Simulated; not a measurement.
BP (F-43m), the program with PBEsol with spin-orbit coupling, rigid bands: N_v = 2.56e19 cm⁻³ at 300 K and a hole conductivity mass of 0.422 mₑ.

Problem. For 1e16 holes per cm³ at 300 K, place the Fermi level, estimate the Seebeck coefficient of a parabolic band with constant τ, and give mobility and conductivity for τ = 50 fs.

Solution. The level lies k_BT ln(N_v/p) = 0.203 eV above the valence-band maximum. S ≈ +(k_B/e)[ln(N_v/p) + 5/2] = 892 μV/K, against 918 μV/K from the full bands (mean over directions). μ = eτ/m = 208 cm²/(V·s) and σ = peμ = 0.334 S/cm. τ is assumed, not computed.

Band transport and this doping are assumed; polarons and phonon drag are left out.
